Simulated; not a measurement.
Consider CdTe in the zinc blende structure (space group F-43m, No. 216; a = 6.489 Å).

Levels (PAW): PBEsol (420 eV, spin-orbit coupling left out); r2SCAN (500 eV, without spin-orbit coupling).

Its gap is 0.65 eV with PBEsol and 1.27 eV with r2SCAN.

One thing is altered: every Te is replaced by Se, then cell and atoms are relaxed.

With PBEsol the gap becomes 0.48 eV.

Question: If the r2SCAN correction stayed the same, what would the r2SCAN gap be, and what does the r2SCAN run give?

Answer: A rigid correction of +0.62 eV gives 1.10 eV. The r2SCAN run gives 1.10 eV, so the two effects roughly add.

Single points use the geometry relaxed with PBEsol. With Te present, leaving out spin-orbit coupling can change the band edges. No phonon test of stability was made.
